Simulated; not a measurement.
## Input and output of a self-consistent single point for LaMg6Nb (Amm2, 8 atoms in the cell) (unnamed code)

Level of theory: PBEsol, PAW files made with PBE (plane waves; the unnamed code).

This input was run:

Unnamed-code input:
```yaml
crystal:
  lattice:
    - [5.073034, 0.000000, 0.000000]
    - [0.000000, 3.250442, 5.782437]
    - [0.000000, -3.250442, 5.782437]
  atoms:
    - { symbol: La, position: [0.000000, 0.807370, 0.807370] }
    - { symbol: Mg, position: [0.000000, 0.810320, 0.338140] }
    - { symbol: Mg, position: [0.000000, 0.338140, 0.810320] }
    - { symbol: Mg, position: [0.000000, 0.333280, 0.333280] }
    - { symbol: Mg, position: [0.500000, 0.666420, 0.187920] }
    - { symbol: Mg, position: [0.500000, 0.187920, 0.666420] }
    - { symbol: Mg, position: [0.500000, 0.169280, 0.169280] }
    - { symbol: Nb, position: [0.500000, 0.687250, 0.687250] }
kpoints:
  mp_grid: { grid: [4, 3, 3] }
hamiltonian:
  xc: pbesol
  pseudopotentials: { paw: { folder: ./paw }, kind: paw }
scf:
  occupations: { method: gaussian, width: 0.0147 Ry }
output:
  forces: true
  eigenvalues: true
  stress: true
```

The program printed (abridged):

```
WARN basis.ecutwfc = 420 eV, the default
WARN dft: RAYON_NUM_THREADS=1 ignored (pool sized by the plan → 1); use --threads N
Pseudopotentials: kind: paw
Pseudopotential: La, paw, valence charge 11
Pseudopotential: Mg, paw, valence charge 10
Pseudopotential: Nb, paw, valence charge 13
Crystal: 8 atoms, lattice volume = 190.700 Å³
Basis set: ecut = 420 eV, 3725 PW (Γ), exchange–correlation on 72×90×90 points (8 copies of the dense FFT grid, shifted against one another)
Bands: 51, of which v1, the nominal top of the filled ones, is band 42 counted from 1 (41 counted from 0)
Symmetry: 4 space group operations
Space group: Amm2 (ITA 38), of the structure as read, at distance tolerance 5.8e-5 Å
k-points: 12 of 36 (time reversal used)
PAW frozen core: La, regenerated for the run's functional, and the local potential with it
PAW frozen core: Mg, regenerated for the run's functional, and the local potential with it
PAW frozen core: Nb, regenerated for the run's functional, and the local potential with it
Initial density: superposition of atomic densities (chi_scale 0.1, normalization cell, long waves kept (reshape's long-wave potential 0.00 eV rms))
Initial wavefunctions: pseudopotential atomic-orbital guess
Eigensolver: davidson
Functional: x = pbesol(κ = 0.804, μ = 0.12345679012345678), c = pbesol(β = 0.046)
SCF iter   1: F=—  HF=-22132.189531 eV  |F-HF|=—  |Δ(HF+E_count)|=         —  Δρ=6.84e-2  dr2=3.29e1  ethr=3.10e-3  ⟨swp⟩=6.6  Hψ=2396  notcnv=0
all-band conjugate gradients solve this SCF's bands
preconditioner: auto → Kerker (q_TF=auto, 2.380 Å⁻¹)
SCF iter   2: F=—  HF=-22128.784036 eV  |F-HF|=—  |Δ(HF+E_count)|=    3.41e0  Δρ=2.68e-2  dr2=5.59e0  ethr=3.10e-3  ⟨swp⟩=3.1  Hψ=1115  notcnv=0
SCF iter   3: F=—  HF=-22128.083730 eV  |F-HF|=—  |Δ(HF+E_count)|=   7.00e-1  Δρ=1.54e-2  dr2=1.91e0  ethr=3.10e-3  ⟨swp⟩=3.7  Hψ=1258  notcnv=0  defer=3
SCF iter   4: F=—  HF=-22127.829799 eV  |F-HF|=—  |Δ(HF+E_count)|=   2.54e-1  Δρ=1.01e-2  dr2=7.43e-1  ethr=2.28e-3  ⟨swp⟩=5.2  Hψ=1341  notcnv=0  defer=20
SCF iter   5: F=—  HF=-22127.764189 eV  |F-HF|=—  |Δ(HF+E_count)|=   6.56e-2  Δρ=3.67e-3  dr2=8.88e-2  ethr=8.84e-4  ⟨swp⟩=2.2  Hψ=676  notcnv=0  defer=20
SCF iter   6: F=—  HF=-22127.757911 eV  |F-HF|=—  |Δ(HF+E_count)|=   6.28e-3  Δρ=5.22e-4  dr2=1.34e-3  ethr=1.06e-4  ⟨swp⟩=2.0  Hψ=708  notcnv=0  defer=20
SCF iter   7: F=—  HF=-22127.757727 eV  |F-HF|=—  |Δ(HF+E_count)|=   1.84e-4  Δρ=1.08e-4  dr2=3.71e-5  ethr=1.60e-6  ⟨swp⟩=2.0  Hψ=782  notcnv=0  defer=20
SCF iter   8: F=—  HF=-22127.757628 eV  |F-HF|=—  |Δ(HF+E_count)|=   9.86e-5  Δρ=3.90e-5  dr2=6.73e-6  ethr=4.41e-8  ⟨swp⟩=2.3  Hψ=1073  notcnv=0  defer=20
SCF iter   9: F=—  HF=-22127.757627 eV  |F-HF|=—  |Δ(HF+E_count)|=   1.17e-6  Δρ=9.42e-6  dr2=3.50e-7  ethr=8.02e-9  ⟨swp⟩=3.0  Hψ=1136  notcnv=0  defer=20
SCF iter  10: F=-22127.757627 eV  HF=-22127.757627 eV  |F-HF|=3.22e-8  |Δ(HF+E_count)|=   8.81e-8  Δρ=3.02e-6  dr2=4.19e-8  ethr=1.19e-10  ⟨swp⟩=15.5  Hψ=3462  notcnv=0
SCF 1 converged in 10 iterations: F = -22127.757627 eV  dr2 = 4.19e-8
SCF converged after 10 iterations
Free energy (F): -22127.757627 eV
Harris-Foulkes:  -22127.757627 eV  (|F-HF|=3.22e-8)
Internal energy: -22127.663891 eV  (E = F + TS)
E sigma→0 (E₀):  -22127.710759 eV
Entropy (-TS):   -0.093736 eV (-11.717 meV/atom)
Fermi energy:    7.623392 eV
--- Per-component energies (eV) ---
  E_band       = -2282.082207
  E_kinetic    = 973.960662
  E_local      = -11470.176022  (includes V_loc(G=0)·N_el)
  E_nonlocal   = 1364.015444
  E_hartree    = 3921.264727
  E_xc         = -459.376655
  E_vxc        = -542.990766  (∫ρ·V_xc dr)
  E_paw        = -10095.758253  (= ΣΔE_a)
  E_vpaw       = -449.413593  (= ΣTr[D̂ρ^β])
  E_aug_tail   = -0.000843  (compensation charges beyond the density's cutoff)
  E_ewald      = -6362.303869
  E_core_change = 0.710920  (= ΣΔE_core)
  E_smearing   = -0.093736  (= −TS)
  E_closure    = 0.000000  (closes the sum)
  Σ components = -22127.757627   (vs F -22127.757627, Δ=0.00e0)
--- Forces (eV/Å), atoms counted from 1 ---
  atom   1  La     0.00000000    -0.00000000    -0.34422419
  atom   2  Mg     0.00000000    -0.00190146    -0.00105677
  atom   3  Mg    -0.00000000     0.00190146    -0.00105677
  atom   4  Mg     0.00000000    -0.00000000    -0.05875375
  atom   5  Mg     0.00000000     0.09290801     0.03995256
  atom   6  Mg     0.00000000    -0.09290801     0.03995256
  atom   7  Mg     0.00000000     0.00000000     0.06471487
  atom   8  Nb     0.00000000     0.00000000     0.26038545
  max |Σ_I F_I| component: 8.60e-5 eV/Å
--- Stress (GPa, compression-positive) ---
       -2.075461       0.000000       0.000000
        0.000000      -1.534800      -0.000000
        0.000000      -0.000000      -1.625834
  P = ⅓ Tr σ = -1.7454 GPa (-17.454 kbar)
  The stress holds the Pulay correction. Without it, at fixed plane waves, as pw.x and ABINIT print it: P = -1.7515 GPa
--- Band table (eV; the first three rows and the last of 12) ---
  k-point 0: bands = ["-67.9498", "-67.9217", "-67.7315", "-67.7306", "-67.5934", "-67.5924", "-47.0251", "-34.9134", "-34.9105", "-34.8683", "-34.8682", "-34.8626", "-34.8491", "-34.7036", "-34.6907", "-34.6849", "-34.6838", "-34.6430", "-34.6390", [...]
  k-point 1: bands = ["-67.9498", "-67.9217", "-67.7314", "-67.7307", "-67.5933", "-67.5925", "-47.0251", "-34.9133", "-34.9105", "-34.8683", "-34.8681", "-34.8626", "-34.8491", "-34.7013", "-34.6930", "-34.6846", "-34.6840", "-34.6423", "-34.6398", [...]
  k-point 2: bands = ["-67.9498", "-67.9217", "-67.7315", "-67.7306", "-67.5934", "-67.5924", "-47.0251", "-34.9133", "-34.9105", "-34.8683", "-34.8681", "-34.8625", "-34.8491", "-34.7037", "-34.6907", "-34.6849", "-34.6838", "-34.6430", "-34.6390", [...]
  k-point 11: bands = ["-67.9497", "-67.9217", "-67.7313", "-67.7307", "-67.5933", "-67.5925", "-47.0250", "-34.9136", "-34.9103", "-34.8684", "-34.8678", "-34.8626", "-34.8491", "-34.7011", "-34.6930", "-34.6848", "-34.6838", "-34.6425", [...]
```

The run converged in 10 iterations.

The starting cell comes from a database of computed structures (which also holds hypothetical and non-ambient phases and stackings), without a prior relaxation at this level. Its lattice was rescaled by a random factor within 2.5 % of one. Spin polarisation is off. The unnamed code's pressure includes its estimate of the finite-basis (Pulay) stress.
